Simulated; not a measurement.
# BAs, element substitutions

Take BAs in the zinc blende structure (space group F-43m, No. 216) as the base.

```xyz
2
Lattice="0.0000 2.4047 2.4047 2.4047 0.0000 2.4047 2.4047 2.4047 0.0000" Properties=species:S:1:pos:R:3 pbc="T T T"
As     3.6070     3.6070     3.6070
B      0.0000     0.0000     0.0000
```

Each row replaces one element on all its sites; cell and atoms are relaxed.

Method: PBE/PAW, no spin-orbit coupling.

| change | band gap | volume per atom |
|---|---|---|
| base | 1.21 eV | 13.90 Å³ |
| As → Au | zero | (withheld) |
| As → Ga | zero | (withheld) |
| As → P | 1.25 eV | (withheld) |

Q: Complete the table.

A: 
- As → Au, volume per atom: 15.46 Å³
- As → Ga, volume per atom: 15.09 Å³
- As → P, volume per atom: 11.76 Å³

No phonon test of stability was made. As relaxed here, AuB and GaB are hypothetical phases, not in the database extracts checked. All final runs are without spin polarisation.
